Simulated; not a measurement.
GaP (F-43m), PBEsol with spin-orbit coupling, rigid bands: N_c = 3.98e19 cm⁻³ at 300 K and an electron conductivity mass of 0.345 mₑ.

For 1e16 electrons per cm³ at 300 K, place the Fermi level, estimate the Seebeck coefficient of a parabolic band with constant τ, and give mobility and conductivity for τ = 5 fs.

The level lies k_BT ln(N_c/n) = 0.214 eV below the conduction-band minimum. S ≈ −(k_B/e)[ln(N_c/n) + 5/2] = -930 μV/K, against -925 μV/K from the full bands (mean over directions). μ = eτ/m = 25.5 cm²/(V·s) and σ = neμ = 0.0408 S/cm. τ is assumed, not computed.

Band transport and this doping are assumed; polarons and phonon drag are left out.
